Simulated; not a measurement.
Response to strain in CsPbCl3

Consider CsPbCl3 in the cubic perovskite structure (space group Pm-3m, No. 221; a = 5.619 Å).

Strains are applied to the cell and any free atomic positions relax.

Level of theory: PBEsol, PAW, cutoff 420 eV, spin-orbit coupling left out.

Notes on the quantities. energy relative to the base: free energy F; electron mass: degenerate bands, along [100].

| change | energy relative to the base | width of the top valence band | electron mass | pressure |
|---|---|---|---|---|
| base | 0 meV/atom | 2.48 eV | 0.10, 0.83, 0.83 mₑ (at R) | 0.00 GPa |
| isotropic strain +0.60 % | +0.9 meV/atom | 2.35 eV | 0.11, 0.85, 0.85 mₑ (at R) | -0.43 GPa |
| isotropic strain +1.20 % | +3.4 meV/atom | 2.22 eV | 0.11, 0.87, 0.87 mₑ (at R) | -0.82 GPa |
| isotropic strain +1.80 % | +7.6 meV/atom | 2.09 eV | 0.11, 0.90, 0.90 mₑ (at R) | -1.18 GPa |
| isotropic strain +2.40 % | +13 meV/atom | 1.98 eV | 0.12, 0.92, 0.92 mₑ (at R) | -1.50 GPa |
| isotropic strain +3.00 % | +20 meV/atom | 1.86 eV | 0.12, 0.95, 0.95 mₑ (at R) | -1.80 GPa |

Spin-orbit coupling, missing from the scalar runs, can matter with Pb. The levels and masses belong to the bands next to the band gap. Effective masses come from finite differences of ±0.01 Å⁻¹. Whether these cells are dynamically stable was not tested. Many cubic perovskites are stable only at high temperature; tilts and polar distortions were not tested. This is not the structure that CsPbCl3 has at room temperature and ambient pressure.
